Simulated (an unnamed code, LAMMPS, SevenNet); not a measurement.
Ladder of methods for the lattice constant a of cubic perovskite BaZrO3

Reference value: 4.191 Å (measured, temperature not stated, not corrected to a static lattice; as tabulated in Evaestov et al. (2010), arXiv:1010.1170).

### Question
What do ionic model pedone2006, SevenNet-l3i5, PBE, PBE-D3(BJ), r²SCAN, PBE0, Hartree–Fock give, and how far is each from the reference?

### Answer

```
level (code)                                 value (Å)  difference (%)
-------------------------------------------  ---------  --------------
ionic model pedone2006 (rigid ions, LAMMPS)      4.196           +0.12
SevenNet-l3i5                                    4.255           +1.53
PBE (unnamed code)                                     4.227           +0.86
PBE-D3(BJ) (unnamed code)                              4.203           +0.29
r²SCAN (unnamed code)                                  4.205           +0.33
PBE0 (unnamed code)                                    4.192           +0.02
Hartree–Fock (unnamed code)                            4.230           +0.93
```

The reference's temperature isn't stated, so close values are not ranked against it. Off by more than 1.25 %, or 1.75 % on the side where a correction would as a rule narrow the miss (bounds picked here): SevenNet-l3i5 (+1.53 %).

The measured value isn't corrected to a static lattice, so vibrations enter the comparison. A static lattice is as a rule a little smaller than the measured one.  Cutoffs and k meshes differ between the levels. The unnamed code's density-functional and Hartree–Fock values are scalar-relativistic unless marked +SOC, with PAW data made under PBE.

Empirical potentials (ionic model pedone2006) are fitted to chosen data: where that held the value shown, agreement is built in, and what lay outside the fit can be far off. Machine-learned potentials (SevenNet-l3i5) are trained on DFT data: a solid inside that data is no test of them.

Differences are worked out from the printed values.

The unnamed code is a program for electronic structure.
